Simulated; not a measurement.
## CsPbF3, pressure series

Base system: CsPbF3 in the cubic perovskite structure (space group Pm-3m, No. 221; a = 4.814 Å).

Cell and atoms are relaxed at each pressure.

Levels (PAW): PBEsol (420 eV, no SOC); HSE06 (420 eV, no spin-orbit coupling).

Band gaps by level, all at the geometries relaxed with PBEsol:

```json
[
 {"case": "base", "PBEsol": "2.62 eV", "HSE06": "3.75 eV"},
 {"case": "pressure −2 GPa", "PBEsol": "2.83 eV", "HSE06": "4.00 eV"},
 {"case": "pressure −1 GPa", "PBEsol": "2.72 eV", "HSE06": "3.87 eV"},
 {"case": "pressure 0.3 GPa", "PBEsol": "2.59 eV", "HSE06": "3.72 eV"},
 {"case": "pressure 0.7 GPa", "PBEsol": "2.55 eV", "HSE06": "3.67 eV"},
 {"case": "pressure 1.5 GPa", "PBEsol": "2.47 eV", "HSE06": "3.59 eV"},
 {"case": "pressure 7.5 GPa", "PBEsol": "1.97 eV", "HSE06": "3.01 eV"},
 {"case": "pressure 10 GPa", "PBEsol": "1.79 eV", "HSE06": "2.81 eV"}
]
```

Single points use the geometry relaxed with PBEsol. HSE06 gaps are upper bounds (no full band path). Spin-orbit coupling, missing from the scalar runs, can matter with Pb. Load acts through the strain it causes; cell and atoms are relaxed under it. No phonon test of stability was made. Competing high-pressure phases were not computed. Many cubic perovskites are stable only at high temperature; tilts and polar distortions were not tested.
